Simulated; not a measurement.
InGaN₂ (P3m1, No. 156, 4 atoms in the cell; start mp-1223660) was calculated with dielectric-dependent PBEsol hybrid (PAW).

Numerical settings: plane-wave cutoff 460 eV, 9×9×6 k mesh (along the axes of the cell as run), Fermi–Dirac smearing 0.01 eV, exact-exchange fraction 0.119 as found, scalar-relativistic PAW data made under PBE.

Cell (relaxed with PBEsol):

```cif
data_GaInN2
_chemical_formula_sum 'In1 Ga1 N2'
_space_group_name_H-M_alt 'P 1'
_space_group_IT_number 1
_cell_length_a 3.35341
_cell_length_b 3.35341
_cell_length_c 5.49983
_cell_angle_alpha 90.000
_cell_angle_beta 90.000
_cell_angle_gamma 120.000
loop_
_space_group_symop_operation_xyz
  'x, y, z'
loop_
_atom_site_label
_atom_site_type_symbol
_atom_site_fract_x
_atom_site_fract_y
_atom_site_fract_z
_atom_site_occupancy
In1 In 0.00000 0.00000 0.99711 1
Ga1 Ga 0.66667 0.33333 0.49592 1
N1 N 0.66667 0.33333 0.14601 1
N2 N 0.00000 0.00000 0.60256 1
```

### Question
What does this level give for the band gap?

### Answer

- band gap = 1.06 eV (on the SCF k mesh)

Note: cell and atoms aren't relaxed at this level (largest force component 0.07 eV/Å, pressure -2.1 GPa).

Spin–orbit coupling is not included.

Computed values are for the static lattice.

A start named mp-… is a Materials Project structure, which need not be a measured phase.

The program is a first-principles code.
